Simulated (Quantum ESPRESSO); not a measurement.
## Quantum ESPRESSO run on ZnS (P6_3mc, 20 atoms in the cell): self-consistent single point

Level of theory: PBE, PSlibrary PAW (PBE) pseudopotentials (plane waves; Quantum ESPRESSO).

Input as run:

```fortran
&CONTROL
   calculation = 'scf',
   prefix = 'scf',
   outdir = './tmp',
   pseudo_dir = './',
   tprnfor = .true.,
   tstress = .true.,
/
&SYSTEM
   ibrav = 0,
   nat = 20,
   ntyp = 2,
   ecutwfc = 50,
   ecutrho = 300,
   occupations = 'smearing',
   smearing = 'gauss',
   degauss = 0.0036749,
/
&ELECTRONS
   conv_thr = 1.0d-10,
   mixing_beta = 0.7,
/
ATOMIC_SPECIES
Zn    65.3800  Zn.pbe-dn-kjpaw_psl.1.0.0.UPF
S     32.0600  S.pbe-n-kjpaw_psl.1.0.0.UPF
ATOMIC_POSITIONS {angstrom}
Zn    1.943065990    1.121829672    6.357409600
Zn    0.000000000    2.243659345   22.250933600
Zn    0.000000000    0.000000000   25.429638400
Zn    0.000000000    0.000000000    9.536114400
Zn    1.943065990    1.121829672   28.608343200
Zn    0.000000000    2.243659345   12.714819200
Zn    0.000000000    2.243659345    3.181883505
Zn    1.943065990    1.121829672   19.075407505
Zn    0.000000000    0.000000000    0.003178705
Zn    0.000000000    0.000000000   15.896702705
S     1.943065990    1.121829672    8.738259495
S     0.000000000    2.243659345   24.631783495
S     0.000000000    0.000000000    2.384028600
S     0.000000000    0.000000000   18.277552600
S     1.943065990    1.121829672   21.456257400
S     0.000000000    2.243659345    5.562733400
S     0.000000000    0.000000000   27.810488295
S     0.000000000    0.000000000   11.916964295
S     0.000000000    2.243659345   15.102026505
S     1.943065990    1.121829672   30.995550505
K_POINTS {automatic}
5 5 1  0 0 0
CELL_PARAMETERS {bohr}
   7.343725126     0.000000000     0.000000000
  -3.671862563     6.359852518     0.000000000
   0.000000000     0.000000000    60.068815030
```

The program printed (abridged):

```
     file Zn.pbe-dn-kjpaw_psl.1.0.0.UPF: wavefunction(s)  4S 3D renormalized
     file S.pbe-n-kjpaw_psl.1.0.0.UPF: wavefunction(s)  3S 3P renormalized
     Message from routine setup:
     using ibrav=0 with symmetry is DISCOURAGED, use correct ibrav instead
     G-vector sticks info
     --------------------
     sticks:   dense  smooth     PW     G-vecs:    dense   smooth      PW
     Sum        1123     745    211               246181   134215   20719

     bravais-lattice index     =            0
     lattice parameter (alat)  =       7.3437  a.u.
     unit-cell volume          =    2805.5145 (a.u.)^3
     number of atoms/cell      =           20
     number of atomic types    =            2
     number of electrons       =       180.00
     number of Kohn-Sham states=          108
     kinetic-energy cutoff     =      50.0000  Ry
     charge density cutoff     =     300.0000  Ry
     scf convergence threshold =      1.0E-10
     mixing beta               =       0.7000
     number of iterations used =            8  plain     mixing
     Exchange-correlation= SLA  PW   PBX  PBC
                           (   1   4   3   4   0   0   0)

     crystal axes: (cart. coord. in units of alat)
               a(1) = (   1.000000   0.000000   0.000000 )
               a(2) = (  -0.500000   0.866025   0.000000 )
               a(3) = (   0.000000   0.000000   8.179611 )

     reciprocal axes: (cart. coord. in units 2 pi/alat)
               b(1) = (  1.000000  0.577350 -0.000000 )
               b(2) = (  0.000000  1.154701  0.000000 )
               b(3) = (  0.000000 -0.000000  0.122255 )

     ./Zn.pbe-dn-kjpaw_psl.1.0.0.UPF
     Pseudo is Projector augmented-wave + core cor, Zval = 12.0
     Shape of augmentation charge: PSQ
     Using radial grid of 1201 points,  6 beta functions with:
     Q(r) pseudized with 0 coefficients

     ./S.pbe-n-kjpaw_psl.1.0.0.UPF
   [... lines left out ...]
        15        S      tau(  15) = (   0.5000000   0.2886751   5.5212374  )
        16        S      tau(  16) = (   0.0000000   0.5773503   1.4314319  )
        17        S      tau(  17) = (   0.0000000   0.0000000   7.1563417  )
        18        S      tau(  18) = (   0.0000000   0.0000000   3.0665362  )
        19        S      tau(  19) = (   0.0000000   0.5773503   3.8861332  )
        20        S      tau(  20) = (   0.5000000   0.2886751   7.9759387  )

     number of k points=     5  Gaussian smearing, width (Ry)=  0.0037
                       cart. coord. in units 2pi/alat
        k(    1) = (   0.0000000   0.0000000   0.0000000), wk =   0.0800000
        k(    2) = (   0.0000000   0.2309401   0.0000000), wk =   0.4800000
        k(    3) = (   0.0000000   0.4618802   0.0000000), wk =   0.4800000
        k(    4) = (   0.2000000   0.3464102   0.0000000), wk =   0.4800000
        k(    5) = (   0.2000000   0.5773503   0.0000000), wk =   0.4800000

     Dense  grid:   246181 G-vectors     FFT dimensions: (  45,  45, 360)

     Smooth grid:   134215 G-vectors     FFT dimensions: (  36,  36, 288)

     Initial potential from superposition of free atoms

     starting charge     179.9640, renormalised to     180.0000
     Self-consistent Calculation

     iteration #  1     ecut=    50.00 Ry     beta= 0.70
     Davidson diagonalization with overlap
     ethr =  1.00E-02,  avg # of iterations =  3.8

     Threshold (ethr) on eigenvalues was too large:
     Diagonalizing with lowered threshold

     Davidson diagonalization with overlap
     ethr =  3.31E-04,  avg # of iterations =  3.4

     total energy              =   -3101.14132466 Ry
     estimated scf accuracy    <       0.58615599 Ry

     iteration #  2     ecut=    50.00 Ry     beta= 0.70
     Davidson diagonalization with overlap
     ethr =  3.26E-04,  avg # of iterations =  2.4

     total energy              =   -3101.28729593 Ry
     estimated scf accuracy    <       0.13554084 Ry

     iteration #  3     ecut=    50.00 Ry     beta= 0.70
     Davidson diagonalization with overlap
     ethr =  7.53E-05,  avg # of iterations =  7.2

     total energy              =   -3101.31155708 Ry
     estimated scf accuracy    <       0.00930166 Ry

   [... 9 blocks of this kind left out ...]

     iteration # 13     ecut=    50.00 Ry     beta= 0.70
     Davidson diagonalization with overlap
     ethr =  1.23E-12,  avg # of iterations =  5.6

     total energy              =   -3101.31524934 Ry
     estimated scf accuracy    <          5.6E-10 Ry

     iteration # 14     ecut=    50.00 Ry     beta= 0.70
     Davidson diagonalization with overlap
     ethr =  3.09E-13,  avg # of iterations =  2.0
     End of self-consistent calculation

          k = 0.0000 0.0000 0.0000 ( 16773 PWs)   bands (ev):

    -7.6424  -7.5784  -7.5683  -7.3873  -7.3800  -7.1321  -7.1242  -6.9055
    -6.8945  -6.8067  -0.9474  -0.9446  -0.9406  -0.9406  -0.9356  -0.9356
    -0.9350  -0.9222  -0.9208  -0.9208  -0.9154  -0.9047  -0.9047  -0.8942
    -0.8942  -0.8740  -0.8740  -0.8645  -0.8645  -0.8526  -0.8526  -0.8410
    -0.8410  -0.8383  -0.8383  -0.8337  -0.8272  -0.6043  -0.6029  -0.5092
    -0.5092  -0.5090  -0.5090  -0.5012  -0.5012  -0.5002  -0.5002  -0.4922
    -0.4922  -0.4917  -0.4917  -0.4832  -0.4832  -0.4799  -0.4799  -0.4646
    -0.4646  -0.4630  -0.4630  -0.3137   0.1875   0.7758   0.7802   1.8271
     1.8324   3.0803   3.0927   4.3648   4.3674   4.3674   4.3846   4.4308
     4.4308   4.4399   4.4399   4.6156   4.6156   4.6237   4.6237   4.8625
     4.8625   4.8656   4.8656   5.0753   5.0753   5.0840   5.0840   5.1472
     5.1675   5.1675   7.0459   7.6496   7.7001   8.2931   8.2973   8.3566
     8.3791   8.4404   8.4489   8.5305  11.4166  11.4734  11.5294  11.5294
    11.5564  11.5755  11.5911  11.6268

          k = 0.0000 0.2309 0.0000 ( 16752 PWs)   bands (ev):

    -7.4090  -7.3525  -7.3425  -7.1838  -7.1762  -6.9619  -6.9542  -6.7693
    -6.7582  -6.6856  -0.9630  -0.9592  -0.9362  -0.9268  -0.9120  -0.9004
    -0.8976  -0.8907  -0.8854  -0.8776  -0.8764  -0.8682  -0.8604  -0.8546
    -0.8518  -0.8447  -0.8434  -0.8334  -0.8305  -0.8164  -0.8150  -0.8066
    -0.7878  -0.7788  -0.7766  -0.7713  -0.7648  -0.6224  -0.6175  -0.5338
    -0.5312  -0.5232  -0.5176  -0.5161  -0.5139  -0.5063  -0.4994  -0.4966
    -0.4912  -0.4903  -0.4795  -0.4745  -0.4704  -0.4676  -0.4608  -0.4549
    -0.4527  -0.4151  -0.4013  -0.2625   0.5095   0.9579   0.9634   1.7708
     1.7812   2.5309   2.5545   2.9750   3.0566   3.1051   3.1738   3.2165
     3.4178   3.5248   3.5825   3.8733   3.9549   3.9638   4.0438   4.0977
     4.1903   4.1953   4.4996   4.5053   4.5450   4.6099   4.7714   4.7806
     4.8681   4.8876   8.3625   8.6306   8.7322   9.2003   9.3331   9.3738
     9.4188   9.5283   9.5612   9.6652  10.2521  10.2941  10.7581  10.7987
   [... lines left out ...]
     the Fermi energy is     5.7926 ev
!    total energy              =   -3101.31524934 Ry
   [... lines left out ...]
     atom    8 type  1   force =     0.00000000    0.00000000   -0.00038989
     atom    9 type  1   force =     0.00000000    0.00000000    0.00019926
     atom   10 type  1   force =    -0.00000000   -0.00000000    0.00019926
     atom   11 type  2   force =     0.00000000    0.00000000    0.00049212
     atom   12 type  2   force =     0.00000000   -0.00000000    0.00049212
     atom   13 type  2   force =    -0.00000000    0.00000000    0.00035121
     atom   14 type  2   force =     0.00000000    0.00000000    0.00035121
     atom   15 type  2   force =    -0.00000000   -0.00000000   -0.00013437
     atom   16 type  2   force =     0.00000000   -0.00000000   -0.00013437
     atom   17 type  2   force =     0.00000000    0.00000000   -0.00026306
     atom   18 type  2   force =     0.00000000    0.00000000   -0.00026306
     atom   19 type  2   force =     0.00000000    0.00000000   -0.00052864
     atom   20 type  2   force =     0.00000000    0.00000000   -0.00052864

     Total force =     0.001690     Total SCF correction =     0.000024

          total   stress  (Ry/bohr**3)                   (kbar)     P=      -27.56
  -0.00018322   0.00000000  -0.00000000          -26.95        0.00       -0.00
   0.00000000  -0.00018322  -0.00000000            0.00      -26.95       -0.00
  -0.00000000  -0.00000000  -0.00019558           -0.00       -0.00      -28.77

   JOB DONE.
```

The run converged in 14 iterations.

The starting cell comes from a database of computed structures (which also holds hypothetical and non-ambient phases and stackings), without a prior relaxation at this level. Its lattice was rescaled by a random factor within 2.5 % of one.

Cost on one core of a shared machine: roughly 7 min.
